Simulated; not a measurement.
Consider a periodic stack without vacuum, rock-salt MgO (1 1 1) on 4H silicon carbide (1 0 0) (film strained to the substrate, faces as cut): substrate slab Si18C18, film Mg16O20, surface cells [[0, 1], [-1, 0]] and [[-2, 4], [-1, 0]], film strained by -2.8 and +2.9 %, faces CSi/CSi and O/O as cut (like faces can put a slab off its formula). Its start:

```yaml
crystal:
  lattice:
    - [10.12928, 0.00000, 0.13610]
    - [0.00000, 3.09409, 0.00559]
    - [-2.20732, 1.33308, 23.10068]
  atoms:
    - { symbol: Si, position: [0.55230, 0.90146, 0.03102] }
    - { symbol: Si, position: [0.05735, 0.89078, 0.03214] }
    - { symbol: C, position: [0.72975, 0.79584, 0.02372] }
    - { symbol: C, position: [0.23685, 0.79412, 0.02634] }
    - { symbol: Si, position: [0.56799, 0.30806, 0.14578] }
    - { symbol: Si, position: [0.06766, 0.30604, 0.14393] }
    - { symbol: Si, position: [0.80627, 0.80315, 0.10149] }
    - { symbol: Si, position: [0.30773, 0.29837, 0.06818] }
    - { symbol: C, position: [0.75424, 0.28899, 0.14153] }
    - { symbol: C, position: [0.25346, 0.29055, 0.14353] }
    - { symbol: C, position: [0.99498, 0.82703, 0.10282] }
    - { symbol: C, position: [0.49171, 0.36654, 0.06800] }
    - { symbol: Si, position: [0.58563, 0.74568, 0.26066] }
    - { symbol: Si, position: [0.08514, 0.74617, 0.25843] }
    - { symbol: Si, position: [0.82837, 0.26149, 0.21967] }
    - { symbol: Si, position: [0.32364, 0.77510, 0.18335] }
    - { symbol: C, position: [0.77246, 0.74496, 0.25890] }
    - { symbol: C, position: [0.27256, 0.74645, 0.26016] }
    - { symbol: C, position: [0.01544, 0.26465, 0.21936] }
    - { symbol: C, position: [0.51053, 0.78957, 0.18335] }
    - { symbol: Si, position: [0.60488, 0.18531, 0.37545] }
    - { symbol: Si, position: [0.10505, 0.18266, 0.37295] }
    - { symbol: Si, position: [0.84803, 0.71632, 0.33621] }
    - { symbol: Si, position: [0.34129, 0.22943, 0.29965] }
    - { symbol: C, position: [0.79090, 0.20078, 0.37576] }
    - { symbol: C, position: [0.29287, 0.20036, 0.37744] }
    - { symbol: C, position: [0.03510, 0.70096, 0.33519] }
    - { symbol: C, position: [0.52837, 0.22768, 0.29941] }
    - { symbol: Si, position: [0.63398, 0.61104, 0.48736] }
    - { symbol: Si, position: [0.12799, 0.58813, 0.48730] }
    - { symbol: Si, position: [0.87132, 0.19199, 0.45126] }
    - { symbol: Si, position: [0.35840, 0.68585, 0.41781] }
    - { symbol: C, position: [0.81539, 0.69454, 0.49296] }
    - { symbol: C, position: [0.30787, 0.68689, 0.49530] }
    - { symbol: C, position: [0.05517, 0.12204, 0.45015] }
    - { symbol: C, position: [0.54644, 0.66458, 0.41634] }
    - { symbol: Mg, position: [0.02621, 0.85693, 0.59896] }
    - { symbol: Mg, position: [0.52719, 0.80891, 0.59727] }
    - { symbol: Mg, position: [0.77541, 0.27321, 0.59946] }
    - { symbol: Mg, position: [0.27543, 0.29618, 0.59880] }
    - { symbol: Mg, position: [0.87657, 0.75521, 0.70619] }
    - { symbol: Mg, position: [0.37691, 0.75856, 0.70558] }
    - { symbol: Mg, position: [0.62609, 0.25755, 0.70554] }
    - { symbol: Mg, position: [0.12669, 0.26851, 0.70606] }
    - { symbol: Mg, position: [0.72826, 0.71041, 0.81250] }
    - { symbol: Mg, position: [0.22774, 0.71698, 0.81223] }
    - { symbol: Mg, position: [0.47732, 0.20272, 0.81210] }
    - { symbol: Mg, position: [0.97699, 0.21277, 0.81288] }
    - { symbol: Mg, position: [0.57713, 0.62152, 0.91773] }
    - { symbol: Mg, position: [0.07774, 0.66353, 0.91874] }
    - { symbol: Mg, position: [0.32886, 0.20239, 0.92041] }
    - { symbol: Mg, position: [0.82877, 0.17796, 0.92174] }
    - { symbol: O, position: [0.10060, 0.40623, 0.55585] }
    - { symbol: O, position: [0.59622, 0.33918, 0.54841] }
    - { symbol: O, position: [0.85058, 0.76785, 0.55423] }
    - { symbol: O, position: [0.35369, 0.80405, 0.54781] }
    - { symbol: O, position: [0.94946, 0.28030, 0.65482] }
    - { symbol: O, position: [0.45096, 0.27959, 0.65062] }
    - { symbol: O, position: [0.69946, 0.77789, 0.65269] }
    - { symbol: O, position: [0.20296, 0.79880, 0.65377] }
    - { symbol: O, position: [0.80173, 0.23369, 0.75959] }
    - { symbol: O, position: [0.30241, 0.23669, 0.75858] }
    - { symbol: O, position: [0.55231, 0.73251, 0.75850] }
    - { symbol: O, position: [0.05176, 0.73770, 0.75998] }
    - { symbol: O, position: [0.65604, 0.18163, 0.86549] }
    - { symbol: O, position: [0.15214, 0.20084, 0.86560] }
    - { symbol: O, position: [0.40285, 0.67787, 0.86327] }
    - { symbol: O, position: [0.90202, 0.68794, 0.86708] }
    - { symbol: O, position: [0.50396, 0.07597, 0.96181] }
    - { symbol: O, position: [0.00104, 0.13662, 0.96906] }
    - { symbol: O, position: [0.25353, 0.71449, 0.96580] }
    - { symbol: O, position: [0.75760, 0.67808, 0.97130] }
```

The start was prepared with a machine-learned potential, and the result is one local minimum, with the in-plane cell held and forces under 0.04 eV/Å; the film can end far from its bulk form.

Computed with PBE (plane waves to 420 eV, PAW). No spin–orbit coupling; the runs are not spin-polarised; PBE gaps are too small against experiment. Its k-point mesh 3×7×1, Fermi–Dirac width 0.05 eV.

Task: Predict the relaxed interface.

Result: 
```
Property                                                                                   Result
--------------------------------------------------------------------------------  ---------------
interface area                                                                            31.3 Å²
period                                                                                    23.21 Å
gaps between the outermost planes at the two interfaces                           1.28 and 1.30 Å
Mg–Si contacts across the interfaces within 1.22 times the sum of covalent radii   5, mean 3.00 Å
O–Si contacts across the interfaces within 1.22 times the sum of covalent radii    4, mean 1.67 Å
C–O contacts across the interfaces within 1.22 times the sum of covalent radii     4, mean 1.43 Å
```
